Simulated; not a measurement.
Cell and atoms of amorphous Al32O48:

```xyz
80
Lattice="9.8684 0.1353 -0.0774 0.1353 9.6871 -0.4113 -0.0774 -0.4113 9.9346" Properties=species:S:1:pos:R:3 pbc="T T T"
Al     1.1707     2.0215     7.4460
Al     2.1852     7.4272     4.5083
Al     4.4839     9.2614    -0.1337
Al     7.7542     1.7132     6.9403
Al     2.5738     5.7594     1.0023
Al     7.9849     7.5572     4.3362
Al     8.1437     8.7034     8.3694
Al     8.6521     3.2413     4.5763
Al     6.7329     2.3184     2.0942
Al     4.9534     7.1662     2.7526
Al     9.4418     1.1807     2.2221
Al     1.1038    -0.0308     9.6635
Al     1.4007     3.2181     3.0505
Al     0.5502     4.7359     8.1401
Al     9.8725     6.5965     2.3847
Al     5.7462     7.2848     7.2690
Al     5.7979     6.6225     0.1957
Al     4.4346     5.0853     5.2393
Al     5.7914     9.4214     5.0482
Al     3.2050     9.2118     6.9439
Al     6.5545     4.2703     7.2949
Al     7.5186     8.6938     1.4369
Al     2.0847     8.7017     2.1225
Al     0.3280     7.7425     6.7376
Al     9.7926     0.2901     5.0714
Al     7.9069     4.8196     0.2722
Al     6.8505     5.1230     3.1738
Al     6.4070     1.6452     9.2457
Al     0.6918     3.8283     0.5082
Al     3.9274     1.1827     2.9582
Al     1.1377     5.0788     5.4736
Al     3.4810     2.0062     5.3800
O      0.1189     8.6024     8.2556
O      2.5694     2.1136     3.7724
O      0.3279     5.9924     6.8996
O      2.8716     9.0920     8.6940
O      1.6887     4.7354     9.4730
O      4.2330     6.2750     1.1066
O      8.0196     5.8217     4.2524
O      7.3995     3.4321     3.3166
O      7.9522     8.1885    -0.1355
O      4.8044     8.6369     6.4113
O      9.2581     1.5594     3.9648
O      9.2047     8.4659     5.3006
O      7.7115     0.7907     1.9662
O      5.3066     0.4545     9.7655
O      7.3924     7.7777     7.0805
O      7.7979     0.7689     8.5353
O      6.8123     5.7288     1.4965
O      7.9202     3.4772     6.2022
O      9.3760     5.2332     1.3546
O      0.7871     6.3650     4.0987
O      5.1950     5.5753     3.6831
O      3.4750     9.6427     1.3874
O      6.6777     5.1098     8.9264
O      5.5787     5.6289     6.5421
O      7.1671     3.1380     0.5701
O      0.4217     3.8162     4.4081
O      7.0356     0.7199     5.7143
O      1.2953     3.6982     6.8922
O      6.2378     2.6036     7.7895
O      2.8186     5.7914     5.3178
O      8.6379     7.9339     2.6294
O      5.7872     8.2035     1.4305
O      2.0932     4.2806     1.8557
O      1.4798     7.0921     1.5579
O      1.9636     8.2072     6.1550
O      1.1018     1.7268     9.2155
O      5.0712     2.2302     2.3272
O      0.2559     2.5830     1.8132
O      9.1877     3.9498     8.9758
O      9.6824     1.3529     6.5405
O      6.2665     8.0400     4.0440
O      4.3954     0.6594     4.6297
O      2.6647     1.2033     6.7800
O      4.3662     3.4231     5.6341
O      4.9873     7.3422     8.8854
O      0.7228    -0.0007     1.4300
O      1.3358     9.0870     3.7184
O      3.4044     7.7880     3.2959
```

Computed with PBE, scalar-relativistic without spin-orbit coupling (plane waves to 420 eV, PAW).

A CHGNet melt-quench gave the starting glass, which DFT then relaxed. O atoms were pushed apart under 1.9 Å during the dynamics, to hinder bonds among them. The hot cell started wider than the set density and was brought back towards it in steps. It is the lowest in DFT energy of 2 quenches. It is a model cell: composition and starting density were chosen by hand, and all elements were melted together. No dispersion term was used. Its density started from a set value of 2.79 and ended at 2.86 g/cm³. The simulated quench (nominally 83 K/ps over its main leg) is rapid and tends to freeze in more defects than a deposited or slowly cooled glass has. A cell of this size samples the disorder only roughly. Volume and shape were free in the relaxation.

Cut-offs for bonds: Al-Al 2.66 Å, Al-O 2.36 Å, O-O 1.58 Å. Two cations that share two anions don't count as bonded, nor two that share one unless they lie closer than Al-Al 2.59 Å.

Question: Give the coordination numbers, mean bond lengths and angles.

Answer: 
* **Mean coordination of Al by anions**: 4.31 (23 with 4, 8 with 5, 1 with 6)
* **Mean coordination of O**: 2.88 (7 with 2, 40 with 3, 1 with 4)
* **Mean Al-O bond**: 1.826 Å (spread 0.087 Å, 138 counted)
* **Bond angle at Al**: mean 108.2°, spread 18.8°
* **Bond angle at O**: mean 118.5°, spread 17.2°

Question: List the pairs of like atoms that count as bonded by the rules above.

Answer: There are none by these rules.
